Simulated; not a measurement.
A structure of SnSe2 on PtSe2 (PtSe2 octahedral (1T); SnSe2 octahedral (1T); layers strained to one cell) off equilibrium:

```yaml
crystal:
  lattice:
    - [3.70673, 0.00000, 0.00000]
    - [-1.85337, 3.21013, 0.00000]
    - [0.00000, 0.00000, 26.90000]
  atoms:
    - { symbol: Se, position: [0.66667, 0.33333, 0.33457] }
    - { symbol: Pt, position: [0.00000, 0.00000, 0.38327] }
    - { symbol: Se, position: [0.33333, 0.66667, 0.43197] }
    - { symbol: Se, position: [0.33333, 0.66667, 0.54721] }
    - { symbol: Sn, position: [0.66667, 0.33333, 0.60632] }
    - { symbol: Se, position: [0.00000, 0.00000, 0.66543] }
```

Level of theory: PBE+D3(BJ) (plane waves to 420 eV, PAW). Scalar-relativistic, without spin–orbit coupling. Its k-point mesh 9×9×1, Fermi–Dirac width 0.01 eV. A dipole correction is on.

### Question
What forces act on the atoms (eV/Å, in the order given)?

### Answer
| atom | Fx | Fy | Fz |
|---|---|---|---|
| Se1 | 0.000 | 0.000 | -0.187 |
| Pt2 | 0.000 | 0.000 | 0.008 |
| Se3 | 0.000 | 0.000 | -0.307 |
| Se4 | 0.000 | 0.000 | -0.260 |
| Sn5 | 0.000 | 0.000 | 0.166 |
| Se6 | 0.000 | 0.000 | 0.580 |
